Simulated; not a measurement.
# By hand: energy of the reaction between neutral defects in BAs (zinc blende, F-43m)

We look at the energy of the reaction between neutral defects in BAs (zinc blende, F-43m). Reaction: 64 BAs (zinc blende) → cell A + cell B. Negative: the products are lower in energy.

A: a supercell of 64 sites of BAs (zinc blende, F-43m) with B off the lattice sites (4 As at 2.16 Å and 6 B at 2.45 Å); an odd number of electrons; spin state with PBE: no moments.

B: a supercell of 64 sites of BAs (zinc blende, F-43m) with one empty B site amid 4 As; an odd number of electrons; spin state with PBE: no moments.

Method: PAW, neutral cells at 0 K with nuclei at rest, on structures from PBE. The program runs with its default PAW set. Other levels take these structures. The lattices are those relaxed with PBE, so at other levels the solids can be strained, which adds to the spread. Larger cells are relaxed from a start prepared with the learned potential CHGNet, on a coarser mesh till forces fall under 0.03 eV/Å, which some starts already meet. A dispersion term (D3(BJ), or D4 for r2SCAN) was computed beside these levels and is taken off wherever the name lacks it. Cell A has symmetry P-43m within 0.02 Å and got no random move, so less symmetric positions, which may lie lower, weren't tried. Both defect cells have an odd number of electrons but no moments, which means partly filled bands across the repeated cells; a truly isolated neutral defect of this kind would carry an unpaired spin.

Total energies of the cells in eV, at zero smearing width. They compare only within one column; the weights balance every element.

| cell | atoms | weight | PBE | RPBE |
|---|---|---|---|---|
| A: BAs:B_i | 65 | +1 | -160535.77343 | -160758.65260 |
| B: BAs:V_B | 63 | +1 | -160229.06464 | -160449.87312 |
| BAs (zinc blende) | 64 | −2 | -160387.36835 | -160609.23697 |

PBE: (-160535.77343) + (-160229.06464) − 2 × (-160387.36835) = 9.899 eV.

RPBE: (-160758.65260) + (-160449.87312) − 2 × (-160609.23697) = 9.948 eV.

What follows from the PBE value: Per mole of the reaction as written, 9.899 eV × 96.485 = 955.1 kJ.
